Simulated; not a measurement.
## LiCl: thickness series

Start from LiCl in the rock salt structure (space group Fm-3m, No. 225).

```
CELL_PARAMETERS angstrom
      0.00000     2.57531     2.57531
      2.57531     0.00000     2.57531
      2.57531     2.57531     0.00000
ATOMIC_POSITIONS crystal
  Li 0.00000 0.00000 0.00000
  Cl 0.50000 0.50000 0.50000
```

Cartesian axes are those of the cell as printed.

Free-standing slabs (2 atom(s) a layer) normal to the z axis with 15 Å of vacuum; in-plane cell held at bulk.

All numbers come from PBE, PAW, 420 eV (scalar-relativistic without spin-orbit coupling), earlier PAW set.

Notes on the quantities. excess energy per area of both faces: slab less bulk energy over the cell's area: twice a surface energy; layer's space group: with vacuum.

```json
[
 {"case": "base", "excess energy per area of both faces": "–", "layer's space group": "–", "smallest direct gap": "6.26 eV"},
 {"case": "1 layer", "excess energy per area of both faces": "–", "layer's space group": "P4/mmm (No. 123)", "smallest direct gap": "(withheld)"},
 {"case": "2 layers", "excess energy per area of both faces": "0.21 J/m²", "layer's space group": "P4/nmm (No. 129)", "smallest direct gap": "(withheld)"},
 {"case": "3 layers", "excess energy per area of both faces": "0.26 J/m²", "layer's space group": "P4/mmm (No. 123)", "smallest direct gap": "(withheld)"},
 {"case": "4 layers", "excess energy per area of both faces": "0.24 J/m²", "layer's space group": "P4/nmm (No. 129)", "smallest direct gap": "5.91 eV"},
 {"case": "5 layers", "excess energy per area of both faces": "0.25 J/m²", "layer's space group": "P4/mmm (No. 123)", "smallest direct gap": "5.91 eV"},
 {"case": "6 layers", "excess energy per area of both faces": "0.25 J/m²", "layer's space group": "P4/nmm (No. 129)", "smallest direct gap": "5.92 eV"},
 {"case": "7 layers", "excess energy per area of both faces": "0.25 J/m²", "layer's space group": "P4/mmm (No. 123)", "smallest direct gap": "5.92 eV"}
]
```

Some entries are withheld; estimate them.


- 1 layer, smallest direct gap: 5.57 eV
- 2 layers, smallest direct gap: 5.88 eV
- 3 layers, smallest direct gap: 5.86 eV

The excess energy carries the mismatch between the slab's and the bulk's meshes. Whether these cells are dynamically stable was not tested.
